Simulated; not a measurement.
The starting structures come from a database of crystals and need not be the phases stable at ambient conditions.

# Evanescent states of SrNiF6 (R-3m, 8 atoms a cell, 12.0 Å³ an atom) along the normal of (100)

These are r2SCAN (plane waves, PAW) values and carry that method's errors.

The gap is the functional's own. No spin-orbit coupling. Mid-gap values are those at the computed energy nearest the middle.

Energies count from the valence-band top; κ is the least over a 6×4 mesh across the current.

```json
[
 {"E (eV)": "0.06", "κ (1/Å)": "0.221", "where": "off Γ"},
 {"E (eV)": "0.17", "κ (1/Å)": "0.382", "where": "off Γ"},
 {"E (eV)": "0.28", "κ (1/Å)": "0.411", "where": "Γ"},
 {"E (eV)": "0.39", "κ (1/Å)": "0.417", "where": "Γ"},
 {"E (eV)": "0.49", "κ (1/Å)": "0.421", "where": "Γ"},
 {"E (eV)": "0.60", "κ (1/Å)": "0.424", "where": "Γ"},
 {"E (eV)": "0.71", "κ (1/Å)": "0.424", "where": "Γ"},
 {"E (eV)": "0.82", "κ (1/Å)": "0.423", "where": "Γ"},
 {"E (eV)": "0.94", "κ (1/Å)": "0.420", "where": "Γ"},
 {"E (eV)": "1.04", "κ (1/Å)": "0.414", "where": "Γ"},
 {"E (eV)": "1.16", "κ (1/Å)": "0.406", "where": "Γ"},
 {"E (eV)": "1.26", "κ (1/Å)": "0.395", "where": "Γ"},
 {"E (eV)": "1.38", "κ (1/Å)": "0.381", "where": "Γ"},
 {"E (eV)": "1.49", "κ (1/Å)": "0.363", "where": "Γ"},
 {"E (eV)": "1.59", "κ (1/Å)": "0.340", "where": "Γ"},
 {"E (eV)": "1.71", "κ (1/Å)": "0.310", "where": "Γ"},
 {"E (eV)": "1.81", "κ (1/Å)": "0.268", "where": "Γ"},
 {"E (eV)": "1.93", "κ (1/Å)": "0.208", "where": "Γ"},
 {"E (eV)": "2.04", "κ (1/Å)": "0.083", "where": "Γ"}
]
```

Question: How thick must the barrier be to attenuate the transmission by 10^4 when the electrodes' Fermi level lies at 1.93 eV, and what attenuation does that film give at 1.49 eV?

Answer: d = 4 ln 10 / (2 × 0.208) = 22.1 Å. At 1.49 eV it gives 4 × 0.363/0.208 = 7.0 decades.
